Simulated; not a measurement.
**A computed series for ZrO2: pressure series**

Take ZrO$_{2}$ in the fluorite structure (space group Fm-3m, No. 225; a = 5.089 Å) as the base.

The cell is relaxed at each pressure with the cubic symmetry held, which fixes the atoms on their sites.

All numbers come from an electronic-structure code, r2SCAN, PAW, cutoff 500 eV, scalar-relativistic without spin-orbit coupling, earlier PAW set.

Notes on the quantities. electron mass: degenerate bands, along [100]. hole mass: the values across k carry numerical scatter larger than their change with pressure, so they show no trend; a dash means that no value is given, not that there is no hole mass.

| change | band gap | electron mass | hole mass | smallest direct gap |
|---|---|---|---|---|
| base | 3.89 eV | 0.53, 2.1 mₑ (at Γ) | – | 4.29 eV |
| pressure −2 GPa | 3.86 eV | 0.54, 2.1 mₑ (at Γ) | – | 4.26 eV |
| pressure −1 GPa | 3.87 eV | 0.54, 2.1 mₑ (at Γ) | – | 4.27 eV |
| pressure 0.9 GPa | 3.90 eV | 0.53, 2.1 mₑ (at Γ) | 0.28 mₑ along k, 2.6 mₑ across (at X) | 4.30 eV |
| pressure 2.1 GPa | 3.91 eV | 0.53, 2.1 mₑ (at Γ) | 0.28 mₑ along k, 3.0 mₑ across (at X) | 4.32 eV |
| pressure 4.5 GPa | 3.94 eV | 0.52, 2.0 mₑ (at Γ) | 0.28 mₑ along k, 3.0 mₑ across (at X) | 4.35 eV |
| pressure 9 GPa | 3.99 eV | 0.51, 2.0 mₑ (at Γ) | 0.28 mₑ along k, 2.9 mₑ across (at X) | 4.42 eV |
| pressure 15 GPa | 4.05 eV | 0.49, 2.0 mₑ (at Γ) | 0.28 mₑ along k, 2.9 mₑ across (at X) | 4.49 eV |
| pressure 22.5 GPa | 4.11 eV | 0.48, 1.9 mₑ (at Γ) | 0.27 mₑ along k, 2.8 mₑ across (at X) | 4.58 eV |
| pressure 30 GPa | 4.17 eV | 0.46, 1.9 mₑ (at Γ) | 0.28 mₑ along k, 2.8 mₑ across (at X) | 4.67 eV |

Load acts through the change in lattice constant that it causes. Effective masses come from finite differences of ±0.01 Å⁻¹. Along k means along the line from Γ to the band edge. No phonon test of stability was made; without thermal motion, cubic ZrO2 at ambient pressure is known to be unstable towards the tetragonal phase, a distortion that the held symmetry rules out here. No other phases were tried under pressure. This is not the structure that ZrO2 has at room temperature and ambient pressure.
